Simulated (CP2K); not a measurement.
Input and output of a self-consistent single point for a (111) slab of BaF2 (cut from a parent of space group no. 225; 6 atoms in the cell) (CP2K).

Method of the run: PBE, GPW, DZVP-MOLOPT-SR-GTH basis, GTH-PBE potentials (GTH_POTENTIALS) (CP2K 2026.2).

The change in words: vacuum of 6 angstrom (first run: 14 Å). Reference geometry:
```yaml
crystal:
  lattice:
    - [4.37091, 0.00000, 0.00000]
    - [2.18546, 3.78532, 0.00000]
    - [0.00000, 0.00000, 19.35318]
  atoms:
    - { symbol: Ba, position: [0.00000, 0.00000, 0.40780] }
    - { symbol: Ba, position: [0.33333, 0.33333, 0.59220] }
    - { symbol: F, position: [0.66667, 0.66667, 0.36170] }
    - { symbol: F, position: [0.33333, 0.33333, 0.45390] }
    - { symbol: F, position: [0.00000, 0.00000, 0.54610] }
    - { symbol: F, position: [0.66667, 0.66667, 0.63830] }
```

Reference input (self-consistent single point, DFT PBE, GPW, DZVP-MOLOPT-SR-GTH basis, GTH-PBE potentials (GTH_POTENTIALS)): CUTOFF = 550 Ry; REL_CUTOFF = 60 Ry; SMEAR/METHOD = FERMI_DIRAC; ELECTRONIC_TEMPERATURE = 116.05 K; KPOINTS/SCHEME = MONKHORST-PACK 3 3 1; XC_FUNCTIONAL = PBE; Ba/BASIS_SET = DZVP-MOLOPT-SR-GTH; Ba/POTENTIAL = GTH-PBE-q10; F/BASIS_SET = DZVP-MOLOPT-SR-GTH; F/POTENTIAL = GTH-PBE-q7; METHOD = GPW; EPS_DEFAULT = 1e-10. This run's input differs from it in these lines:

```diff
@@ -64,3 +64,3 @@
       B 2.18545500 3.78531900 0.00000000
-      C 0.00000000 0.00000000 19.35318500
+      C 0.00000000 0.00000000 11.35316800
       PERIODIC XYZ
@@ -69,8 +69,8 @@
       SCALED
-      Ba       0.00000000     0.00000000     0.40779800
-      Ba       0.33333300     0.33333300     0.59220200
-      F        0.66666700     0.66666700     0.36169800
-      F        0.33333300     0.33333300     0.45389900
-      F        0.00000000     0.00000000     0.54610100
-      F        0.66666700     0.66666700     0.63830200
+      Ba       0.00000000     0.00000000     0.34282800
+      Ba       0.33333300     0.33333300     0.65717200
+      F        0.66666700     0.66666700     0.26424300
+      F        0.33333300     0.33333300     0.42141400
+      F        0.00000000     0.00000000     0.57858600
+      F        0.66666700     0.66666700     0.73575700
     &END COORD
```

The program printed (abridged):

```
 SCF WAVEFUNCTION OPTIMIZATION

  Step     Update method      Time    Convergence         Total energy    Change
     1 NoMix/Diag. 0.30E+00      -     2.10014215      -148.2795188339 -1.48E+02
     2 Broy./Diag. 0.30E+00      -     0.08871489      -142.1198620331  6.16E+00
     3 Broy./Diag. 0.30E+00      -     0.02813988      -147.3501083479 -5.23E+00
     4 Broy./Diag. 0.30E+00      -     0.00843820      -148.1922412546 -8.42E-01
     5 Broy./Diag. 0.30E+00      -     0.00891784      -147.9369253340  2.55E-01
     6 Broy./Diag. 0.30E+00      -     0.00529526      -148.3984150402 -4.61E-01
   [... 7 lines left out ...]
    14 Broy./Diag. 0.30E+00      -     0.00000144      -148.4335171960 -1.56E-04
    15 Broy./Diag. 0.30E+00      -     0.00000122      -148.4334988940  1.83E-05
    16 Broy./Diag. 0.30E+00      -     0.00000014      -148.4335005070 -1.61E-06
    17 Broy./Diag. 0.30E+00      -     0.00000006      -148.4334996773  8.30E-07
  *** SCF run converged in    17 steps ***

  Overlap energy of the core charge distribution:               0.00000000000000
  Self energy of the core charge distribution:               -361.72928339829514
  Core Hamiltonian energy:                                     93.07806598155771
  Hartree energy:                                             146.61904941390375
  Exchange-correlation energy:                                -26.40133167444171
  Electronic entropic energy:                                  -0.00000000000000
  Fermi energy:                                                -0.01240672209064

  Total energy:                                              -148.43349967727539
  Total energy (extrapolated to T->0):                       -148.43349967727539

                     Mulliken Population Analysis

   [... lines left out ...]

 STRESS| Analytical stress tensor [bar]
 STRESS|                        x                   y                   z
 STRESS|      x        3.46921964230E+03   6.80041946267E+01   3.28759660673E+00
 STRESS|      y        6.80041946267E+01   3.39070091675E+03   1.89886344296E+00
 STRESS|      z        3.28759660673E+00   1.89886344296E+00   6.44947642709E+03
 STRESS| 1/3 Trace                                             4.43646566205E+03
```

The run converged in 17 iterations. Against the reference run the free energy stays essentially unchanged (within 1 meV/atom), and the gap on the mesh goes from 6.398 to 6.099 eV. The largest force is 0.417 eV/Å in the first run and 0.411 eV/Å here, but on different atoms: an inner F there, a Ba here. The forces on the two inner F atoms fall from 0.39 and 0.42 eV/Å to 0.03 and 0.01 eV/Å. This is likely an artefact of the real-space grid, whose spacing along z differs between the runs, rather than an effect of the vacuum, so the F forces aren't converged.

The starting cell has typed, rounded lattice constants, without a prior relaxation at this level. The slab is cut from that crystal, and its faces are unrelaxed. Its lattice was rescaled by up to half a per cent. Spin polarisation is off, which suits this closed-shell ionic slab; a gap of a slab can lie between surface states. Values carry the incompleteness of an atom-centred basis.

Cost on one core of a shared machine: roughly 30 s.
